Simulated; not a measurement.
The reference is CdI2 in the CdI2 type structure (space group P-3m1, No. 164; a = 4.2422 Å, c = 6.8225 Å; layered, stacked along the Cartesian z axis). Axes: x lies along a and z along c of the hexagonal cell.

The values are results of PBE-D3(BJ) (plane waves to 420 eV, PAW, no spin-orbit coupling), not measurements.

One thing is altered: the cell is compressed by 2.00 % along z with no lateral relaxation; the atoms relax in the strained cell.

Problem. Predict the stress tensor and what it implies for the stiffness.

Solution. Stress of the strained cell less that of the base (GPa, compression positive):
```
   0.22    0.00    0.00
   0.00    0.22    0.00
   0.00    0.00    0.51
```

Then −Δσ_ii/ε with ε = -0.0200 gives secant stiffness values (nonlinear terms included at this strain): C33 ≈ 25 GPa.

Stability against distortions was not tested.

The program is a code for electronic structure.
